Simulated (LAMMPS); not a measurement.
System: a straight 1/2<110> 60° mixed dislocation in C (diamond structure), in a cylinder of radius 90 Å (38292 atoms, line period 7.54 Å) whose rim holds the anisotropic elastic field, partials started 8 glide steps apart, atoms shaken at the start, in the glide set.

Method: classical force field (static), pair style tersoff, file SiC_1994.tersoff (LAMMPS).

Burgers vector length 2.515 Å; C11, C12, C44 = 1008, 169, 462 GPa.

- energy factor K of E = K b²/(4π) ln(r/b) + E_core, from anisotropic elasticity: 492 GPa
- core energy at radius b: 2.11 eV/Å, for a core that isn't fully reconstructed: three atoms near it stay threefold coordinated, and the line period doesn't fit the period-doubled reconstruction of the partials, so a reconstructed core may lie lower
- cost: about 40 core-minutes (a rough figure)

Potential: file SiC_1994.tersoff of the LAMMPS distribution; its header cites Tersoff, Phys Rev B, 49, 16349 (1994).

Caution: a held rim pushes back on a moving core: stresses under about 20 MPa are upper bounds. Caution: potentials that reach first neighbours alone give the stacking fault next to no energy, so partial spacings and core energies hang on the start.

```
r (Å)  energy within r (eV/Å)
-----  ----------------------
3.000                  0.0666
3.430                  0.0666
3.930                  0.1140
4.490                  0.1785
5.140                  0.3509
5.870                  0.5148
6.720                    1.55
7.690                    1.73
8.790                    2.19
10.06                    2.51
11.50                    3.60
13.16                    4.45
15.05                    4.75
17.21                    5.01
19.69                    5.25
22.52                    5.47
25.76                    5.68
29.47                    5.90
33.71                    6.11
38.55                    6.32
44.10                    6.53
50.44                    6.74
57.70                    6.95
66.00                    7.16
```
